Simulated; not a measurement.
**Convergence study of shifted k-point meshes for GaSb (R3m, 2 atoms in the cell)**

```
CELL_PARAMETERS angstrom
      0.00000     3.06525     3.06525
      3.06525     0.00000     3.06525
      3.06525     3.06525     0.00000
ATOMIC_POSITIONS crystal
  Ga 0.00471 0.00471 0.00471
  Sb 0.25000 0.25000 0.25000
```

Level of theory: PBEsol, default PAW files made with PBE (plane waves).

Base settings: basis.ecutwfc = 30.9 Ry; kpoints.mp_grid.grid = 7 7 7; hamiltonian.xc = pbesol; hamiltonian.pseudopotentials = {kind: paw} (the program's default PAW files); scf.occupations.method = fermi_dirac; scf.occupations.width = 0.0015 Ry.

In this ladder: kpoints.mp_grid.shift = 0.5 0.5 0.5.

Only quantities that move along the ladder and can be compared are tabulated.

The count of work is k-points × plane waves × bands × iterations; it is no time. Core times come from one kind of shared machine, to one figure; runs under 30 s give none.

The starting cell has typed, rounded lattice constants, without a prior relaxation at this level. Its lattice was rescaled by up to half a per cent. One atom was moved a little off its site on purpose. The program's pressure includes its estimate of the finite-basis (Pulay) stress. The run gives no clean gap (levels at the Fermi energy touch, overlap or are partly filled at this smearing), which alone does not show that the compound is a metal.

Steps (kpoints.mp_grid.grid): 2 2 2; 3 3 3; 4 4 4; 5 5 5; 6 6 6; 7 7 7; 8 8 8; 9 9 9; 10 10 10; 11 11 11; 12 12 12; 13 13 13; 15 15 15; 16 16 16; 18 18 18; 20 20 20; 22 22 22; 25 25 25; 27 27 27; 30 30 30.

### Question
What is the coarsest kpoints.mp_grid.grid that holds the forces within 0.01 eV/Å of the last step, with all finer ones?

### Answer
9 9 9, at 0.034 of the last step's count of work; the step before is off by 0.012 eV/Å.

### Question
What is the coarsest kpoints.mp_grid.grid that holds the pressure within 0.1 GPa of the last step, with all finer ones?

### Answer
3 3 3, at 0.0028 of the last step's count of work; the step before is off by 0.18 GPa.

### Question
What is the coarsest kpoints.mp_grid.grid that holds the free energy within 1 meV/atom of the last step, with all finer ones?

### Answer
6 6 6, at 0.011 of the last step's count of work; the step before is off by 1.4 meV/atom.

| kpoints.mp_grid.grid | free energy less the last step's (meV/atom) | pressure (GPa) | largest difference of a force vector from the last step's (eV/Å) | count of work / last | core time / last (rough) |
|---|---|---|---|---|---|
| 2 2 2 | 84.00 | -0.25 | 0.604 | 0.00094 | – |
| 3 3 3 | 12.30 | -0.49 | 0.106 | 0.0028 | – |
| 4 4 4 | 3.37 | -0.48 | 0.003 | 0.0040 | – |
| 5 5 5 | 1.43 | -0.46 | 0.018 | 0.0077 | – |
| 6 6 6 | 0.79 | -0.45 | 0.019 | 0.011 | – |
| 7 7 7 | 0.48 | -0.44 | 0.016 | 0.018 | – |
| 8 8 8 | 0.31 | -0.44 | 0.012 | 0.024 | – |
| 9 9 9 | 0.21 | -0.44 | 0.009 | 0.034 | – |
| 10 10 10 | 0.15 | -0.43 | 0.006 | 0.044 | – |
| 11 11 11 | 0.11 | -0.43 | 0.005 | 0.059 | – |
| 12 12 12 | 0.08 | -0.43 | 0.004 | 0.073 | – |
| 13 13 13 | 0.06 | -0.43 | 0.003 | 0.093 | – |
| 15 15 15 | 0.04 | -0.43 | 0.002 | 0.14 | – |
| 16 16 16 | 0.03 | -0.43 | 0.001 | 0.16 | 0.2 |
| 18 18 18 | 0.02 | -0.43 | 0.001 | 0.23 | 0.4 |
| 20 20 20 | 0.01 | -0.43 | 0.001 | 0.31 | 0.5 |
| 22 22 22 | 0.01 | -0.43 | 0.000 | 0.41 | 0.6 |
| 25 25 25 | 0.00 | -0.43 | 0.000 | 0.59 | 0.8 |
| 27 27 27 | 0.00 | -0.43 | 0.000 | 0.74 | 1 |
| 30 30 30 | 0.00 | -0.43 | 0.000 | 1.0 | 1 |

Keys are those of the program.
